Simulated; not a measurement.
Start of a relaxation of (BeTe)7/(ZnSe)7 zinc blende (110) superlattice on GaAs (the substrate's cell is 0.1 % off cubic on its mesh, so the two in-plane strains differ):

```yaml
crystal:
  lattice:
    - [4.06417, 0.00000, 0.00000]
    - [0.00000, 5.74176, 0.00000]
    - [0.00000, 0.00000, 28.02863]
  atoms:
    - { symbol: Be, position: [0.00000, 0.00000, 0.00000] }
    - { symbol: Te, position: [0.50000, 0.25000, 0.00000] }
    - { symbol: Be, position: [0.50000, 0.50000, 0.07057] }
    - { symbol: Te, position: [0.00000, 0.75000, 0.07057] }
    - { symbol: Be, position: [0.00000, 0.00000, 0.14114] }
    - { symbol: Te, position: [0.50000, 0.25000, 0.14114] }
    - { symbol: Be, position: [0.50000, 0.50000, 0.21171] }
    - { symbol: Te, position: [0.00000, 0.75000, 0.21171] }
    - { symbol: Be, position: [0.00000, 0.00000, 0.28228] }
    - { symbol: Te, position: [0.50000, 0.25000, 0.28228] }
    - { symbol: Be, position: [0.50000, 0.50000, 0.35286] }
    - { symbol: Te, position: [0.00000, 0.75000, 0.35286] }
    - { symbol: Be, position: [0.00000, 0.00000, 0.42343] }
    - { symbol: Te, position: [0.50000, 0.25000, 0.42343] }
    - { symbol: Zn, position: [0.50000, 0.50000, 0.49486] }
    - { symbol: Se, position: [0.00000, 0.75000, 0.49486] }
    - { symbol: Zn, position: [0.00000, 0.00000, 0.56714] }
    - { symbol: Se, position: [0.50000, 0.25000, 0.56714] }
    - { symbol: Zn, position: [0.50000, 0.50000, 0.63943] }
    - { symbol: Se, position: [0.00000, 0.75000, 0.63943] }
    - { symbol: Zn, position: [0.00000, 0.00000, 0.71171] }
    - { symbol: Se, position: [0.50000, 0.25000, 0.71171] }
    - { symbol: Zn, position: [0.50000, 0.50000, 0.78400] }
    - { symbol: Se, position: [0.00000, 0.75000, 0.78400] }
    - { symbol: Zn, position: [0.00000, 0.00000, 0.85629] }
    - { symbol: Se, position: [0.50000, 0.25000, 0.85629] }
    - { symbol: Zn, position: [0.50000, 0.50000, 0.92857] }
    - { symbol: Se, position: [0.00000, 0.75000, 0.92857] }
```

Computed with PBE (plane waves to 420 eV, PAW). Spin–orbit coupling is left out. Its k-point mesh 6×4×1, Fermi–Dirac width 0.01 eV.

Held fixed: cell quantities a, b, angles; free forces relaxed under 0.02 eV/Å.

What does it relax into, and how much energy is released?

The energy falls by 0.472 eV, and the end has space group Pmm2, which the start had and the run cannot lower.

```yaml
crystal:
  lattice:
    - [4.06417, 0.00000, 0.00000]
    - [0.00000, 5.74176, 0.00000]
    - [0.00000, 0.00000, 28.06041]
  atoms:
    - { symbol: Be, position: [0.00000, 0.97962, 0.99729] }
    - { symbol: Te, position: [0.50000, 0.22510, 0.00066] }
    - { symbol: Be, position: [0.50000, 0.47936, 0.07058] }
    - { symbol: Te, position: [0.00000, 0.72668, 0.06911] }
    - { symbol: Be, position: [0.00000, 0.97895, 0.14044] }
    - { symbol: Te, position: [0.50000, 0.22672, 0.14107] }
    - { symbol: Be, position: [0.50000, 0.47907, 0.21171] }
    - { symbol: Te, position: [0.00000, 0.72692, 0.21171] }
    - { symbol: Be, position: [0.00000, 0.97895, 0.28298] }
    - { symbol: Te, position: [0.50000, 0.22672, 0.28235] }
    - { symbol: Be, position: [0.50000, 0.47936, 0.35285] }
    - { symbol: Te, position: [0.00000, 0.72668, 0.35432] }
    - { symbol: Be, position: [0.00000, 0.97962, 0.42614] }
    - { symbol: Te, position: [0.50000, 0.22510, 0.42277] }
    - { symbol: Zn, position: [0.50000, 0.51885, 0.49565] }
    - { symbol: Se, position: [0.00000, 0.77182, 0.49373] }
    - { symbol: Zn, position: [0.00000, 0.02315, 0.56657] }
    - { symbol: Se, position: [0.50000, 0.27249, 0.56816] }
    - { symbol: Zn, position: [0.50000, 0.52376, 0.63997] }
    - { symbol: Se, position: [0.00000, 0.77314, 0.63917] }
    - { symbol: Zn, position: [0.00000, 0.02262, 0.71171] }
    - { symbol: Se, position: [0.50000, 0.27210, 0.71171] }
    - { symbol: Zn, position: [0.50000, 0.52376, 0.78346] }
    - { symbol: Se, position: [0.00000, 0.77314, 0.78426] }
    - { symbol: Zn, position: [0.00000, 0.02315, 0.85686] }
    - { symbol: Se, position: [0.50000, 0.27249, 0.85526] }
    - { symbol: Zn, position: [0.50000, 0.51885, 0.92777] }
    - { symbol: Se, position: [0.00000, 0.77182, 0.92969] }
```
